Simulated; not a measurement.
## Unnamed-code run on a sheet of HfS2 (3 atoms in the cell): self-consistent single point

Method of the run: PBE (plane waves, PAW; the unnamed code).

Input:

Unnamed-code input:
```yaml
crystal:
  lattice:
    - [3.613429, 0.000000, 0.000000]
    - [-1.806715, 3.129321, 0.000000]
    - [0.000000, 0.000000, 16.937916]
  atoms:
    - { symbol: Hf, position: [-0.000226, -0.008144, 0.502805] }
    - { symbol: S, position: [0.349330, 0.676572, 0.587988] }
    - { symbol: S, position: [0.650896, 0.331572, 0.409207] }
basis:
  ecutwfc: 30.9 Ry
kpoints:
  mp_grid: { grid: [6, 6, 1] }
hamiltonian:
  xc: pbe
  pseudopotentials: { kind: paw }
scf:
  occupations: { method: cold, width: 0.0073 Ry }
output:
  forces: true
  eigenvalues: true
  stress: true
```

Log, with long lists cut:

```
WARN dft: RAYON_NUM_THREADS=1 ignored (pool sized by the plan → 1); use --threads N
Pseudopotentials: kind: paw
Pseudopotential: Hf, paw, valence charge 26
Pseudopotential: S, paw, valence charge 6
Crystal: 3 atoms, lattice volume = 191.527 Å³
Basis set: ecut = 420.4159175005146 eV, 3705 PW (Γ), exchange–correlation on 50×50×240 points (8 copies of the dense FFT grid, shifted against one another)
Bands: 23, of which v1, the nominal top of the filled ones, is band 19 counted from 1 (18 counted from 0)
Symmetry: 1 space group operations
Space group: P1 (ITA 1), of the structure as read, at distance tolerance 5.8e-5 Å
k-points: 20 of 36 (time reversal used)
Initial density: superposition of atomic densities (neutral atoms: chi_scale 0, normalization atom), corrected by the library's trained network
Initial wavefunctions: pseudopotential atomic-orbital guess
Eigensolver: davidson
Functional: x = pbe(κ = 0.804, μ = 0.2195149727645171), c = pbe(β = 0.06672455060314922)
SCF iter   1: F=—  HF=-17530.094113 eV  |F-HF|=—  |Δ(HF+E_count)|=         —  Δρ=9.49e-4  dr2=4.90e-3  ethr=1.77e-3  ⟨swp⟩=7.2  Hψ=2342  notcnv=0
all-band conjugate gradients solve this SCF's bands
preconditioner: auto → Resta (q_TF=auto, 2.084 Å⁻¹)
SCF iter   2: F=—  HF=-17530.093781 eV  |F-HF|=—  |Δ(HF+E_count)|=   3.32e-4  S|Δr|=  7.80e-10  Δρ=6.37e-4  dr2=1.29e-3  ethr=1.29e-5  ⟨swp⟩=2.2  Hψ=976  notcnv=0
SCF iter   3: F=—  HF=-17530.093945 eV  |F-HF|=—  |Δ(HF+E_count)|=   1.64e-4  S|Δr|=  6.63e-10  Δρ=3.18e-4  dr2=2.83e-4  ethr=3.39e-6  ⟨swp⟩=2.0  Hψ=561  notcnv=0
SCF iter   4: F=—  HF=-17530.094195 eV  |F-HF|=—  |Δ(HF+E_count)|=   2.51e-4  S|Δr|=  4.17e-11  Δρ=1.48e-4  dr2=9.24e-5  ethr=7.44e-7  ⟨swp⟩=2.0  Hψ=573  notcnv=0
SCF iter   5: F=—  HF=-17530.094325 eV  |F-HF|=—  |Δ(HF+E_count)|=   1.30e-4  S|Δr|=  3.22e-12  Δρ=4.37e-5  dr2=8.46e-6  ethr=2.43e-7  ⟨swp⟩=2.2  Hψ=584  notcnv=0
SCF iter   6: F=—  HF=-17530.094332 eV  |F-HF|=—  |Δ(HF+E_count)|=   6.88e-6  S|Δr|=  1.07e-12  Δρ=1.96e-5  dr2=9.31e-7  ethr=2.23e-8  ⟨swp⟩=2.5  Hψ=826  notcnv=0
SCF iter   7: F=—  HF=-17530.094332 eV  |F-HF|=—  |Δ(HF+E_count)|=   4.04e-7  S|Δr|=  5.59e-12  Δρ=5.42e-6  dr2=9.85e-8  ethr=2.63e-10  ⟨swp⟩=6.0  Hψ=2672  notcnv=0
SCF iter   8: F=-17530.094332 eV  HF=-17530.094332 eV  |F-HF|=1.46e-8  |Δ(HF+E_count)|=   7.92e-8  S|Δr|=  1.83e-12  Δρ=1.56e-6  dr2=9.26e-9  ethr=2.59e-10  ⟨swp⟩=6.3  Hψ=2088  notcnv=0
SCF 1 converged in 8 iterations: F = -17530.094332 eV  dr2 = 9.26e-9
SCF converged after 8 iterations
Stability not checked (fill_not_monotonic)
Free energy (F): -17530.094332 eV
F+E_penalty+E_count: -17530.094332 eV  (lagrangian_ev)
Harris-Foulkes:  -17530.094332 eV  (|F-HF|=1.46e-8)
Internal energy: -17530.094332 eV  (E = F + TS)
E sigma→0 (E₀):  -17530.094332 eV
Fermi energy:    -0.330794 eV
Step filling:    the computed levels leave a gap of 0.9040 eV = 9.1 smearing widths
--- Per-component energies (eV) ---
  E_band       = -587.251798
  E_kinetic    = 631.921551
  E_local      = -27117.640640  (includes V_loc(G=0)·N_el)
  E_nonlocal   = -1187.073872
  E_hartree    = 13054.579651
  E_xc         = -493.129969
  E_vxc        = -439.473442  (∫ρ·V_xc dr)
  E_paw        = -8127.044610  (= ΣΔE_a)
  E_vpaw       = 1415.868921  (= ΣTr[D̂ρ^β])
  E_aug_tail   = 0.000002  (compensation charges beyond the density's cutoff)
  E_ewald      = 5708.293555
  E_smearing   = 0.000000  (= −TS)
  E_closure    = 0.000000  (closes the sum)
  E_count      = 0.000000  (occupations off the electron count; not in F)
  Σ components = -17530.094332   (vs F -17530.094332, Δ=0.00e0)
--- Forces (eV/Å), atoms counted from 1 ---
  atom   1  Hf     0.08192273     0.10000206    -1.21655847
  atom   2  S     -0.32416744    -0.21158312     0.05737352
  atom   3  S      0.24224356     0.11158074     1.15918565
  max |Σ_I F_I| component: 1.15e-6 eV/Å
--- Stress (GPa, compression-positive) ---
        0.203471       0.156470      -0.712513
        0.156470      -0.127140      -0.403346
       -0.712513      -0.403346      -1.468702
  P = ⅓ Tr σ = -0.4641 GPa (-4.641 kbar)
  The stress holds the Pulay correction. Without it, at fixed plane waves, as pw.x and ABINIT print it: P = -0.4718 GPa
--- Band table (eV; the first three rows and the last of 20) ---
  k-point 0: bands = ["-63.0060", "-31.6593", "-31.5720", "-31.5551", "-13.8033", "-13.0766", "-12.9709", "-12.9498", "-12.9491", "-12.9420", "-12.9347", "-12.9319", "-12.2911", "-5.1301", "-3.4564", "-3.3737", "-1.9648", "-0.8995", "-0.8514", [...]
  k-point 1: bands = ["-63.0043", "-31.6502", "-31.6153", "-31.5714", "-13.5540", "-13.0436", "-12.9682", "-12.9482", "-12.9441", "-12.9401", "-12.9359", "-12.9165", "-12.2942", "-4.7937", "-3.9880", "-3.3396", "-2.3749", "-1.5760", "-1.4037", [...]
  k-point 2: bands = ["-63.0010", "-31.7110", "-31.6308", "-31.5944", "-13.1822", "-12.9858", "-12.9628", "-12.9525", "-12.9491", "-12.9394", "-12.9360", "-12.7493", "-12.1968", "-4.9851", "-4.1606", "-3.5022", "-3.3132", "-1.9620", "-1.8077", [...]
  k-point 19: bands = ["-62.9993", "-31.7620", "-31.6215", "-31.6017", "-13.0942", "-12.9606", "-12.9581", "-12.9527", "-12.9427", "-12.9345", "-12.9304", "-12.7103", "-11.9571", "-5.6691", "-4.0391", "-3.4314", "-3.3188", "-2.2638", "-1.8685", [...]
```

The run converged in 8 iterations.

The starting cell was generated: these elements placed on a structure prototype, without a prior relaxation; it need not be a known phase or ordering of this composition. Its atoms were displaced at random. Spin-orbit coupling is off. Forces in this geometry exceed 1 eV/Å.
